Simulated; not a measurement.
Where the default PAW files enter, the runs use the earlier of the program's two default sets.

**Evanescent states of GaSe (P6_3/mmc, 8 atoms a cell, 24.6 Å³ an atom) along the normal of (100)**

Method: PBEsol (plane waves, PAW).

The gap is the functional's own, uncorrected, and κ follows it; spin-orbit coupling is left out.

Energies count from the valence-band top; κ is the least over a 8×2 mesh across the current.

```
E (eV)  κ (1/Å)  where
------  -------  -----
0.03      0.109      Γ
0.09      0.111      Γ
0.15      0.109      Γ
0.21          …      Γ
0.27          …      Γ
0.33          …      Γ
0.39          …      Γ
0.45          …      Γ
0.51          …      Γ
0.57          …      Γ
0.63      0.060      Γ
0.69      0.045      Γ
0.75      0.018      Γ
```

Problem. What belongs in the gaps?

Solution. 
- 0.21, κ (1/Å): 0.106
- 0.27, κ (1/Å): 0.102
- 0.33, κ (1/Å): 0.098
- 0.39, κ (1/Å): 0.093
- 0.45, κ (1/Å): 0.087
- 0.51, κ (1/Å): 0.080
- 0.57, κ (1/Å): 0.071
